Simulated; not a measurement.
Take GaP in the zinc blende structure (space group F-43m, No. 216; a = 5.5060 Å) as the base. Axes: x, y, z lie along the cube axes.

Method: PBE, PAW, cutoff 420 eV, no SOC.

Perturbation: uniaxial strain ε_zz = −2.50 %, all other strain components held at zero, atoms relaxed at fixed cell.

Problem. Predict the stress tensor and what it implies for the stiffness.

Solution. Stress of the strained cell less that of the base (GPa, compression positive):
```
   1.46    0.00    0.00
   0.00    1.46    0.00
   0.00    0.00    3.22
```

Then −Δσ_ii/ε with ε = -0.0250 gives secant stiffness values (nonlinear terms included at this strain): C33 ≈ 129 GPa, C13 ≈ 58 GPa and C23 ≈ 58 GPa.

As a check, the harmonic strain energy −½ V₀ Δσ:ε is 5.2 meV/atom; the computed energy rise is 5.2 meV/atom.

Whether these cells are dynamically stable was not tested.
